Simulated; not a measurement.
Start from SrTe in the rock salt structure (space group Fm-3m, No. 225; a = 6.6067 Å). Axes: x, y, z lie along the cube axes.

The values are results of PBEsol (plane waves to 420 eV, PAW, no SOC), not measurements.

Base values:

| Item | Value |
|---|---|
| Valence-band top at Γ | 0.00, 0.00, 0.00 eV |
| Electron mass | 1.3 mₑ along k, 0.24 mₑ across (at X) |
| Valley order | X along ⟨100⟩ 1.57 eV; Γ 2.82 eV |

Now apply this change: a pure shear with ε_xy = ε_yx = 0.0029, atoms relaxed at fixed cell.

Task: Predict the new valence-band top at Γ, electron mass, valley order and stress.

Result: The valence-band top at Γ (three highest levels, from the VBM) goes from 0.00, 0.00, 0.00 eV to 0.00, -0.01, -0.03 eV; the electron mass stays 1.3 mₑ along k, 0.24 mₑ across (at X); the valley order (the lowest conduction-band minima on the path, energy above the VBM, named in the base's zone) goes from X along ⟨100⟩ 1.57 eV; Γ 2.82 eV to X along [001] 1.56 eV; X along [100] 1.56 eV; Γ 2.80 eV; the stress (xx, yy, zz, yz, xz, xy; compression positive) comes out as (0.00, 0.00, 0.00, 0.00, 0.00, -0.09) GPa.

Spin-orbit coupling, missing from the scalar runs, can matter with Te. The levels and masses belong to the bands next to the band gap. The cells carry an imposed strain or load. Masses are band curvatures over ±0.01 Å⁻¹ around the edge. Along k means along the line from Γ to the band edge. Stability against distortions was not tested.

The program is a code for electronic structure.
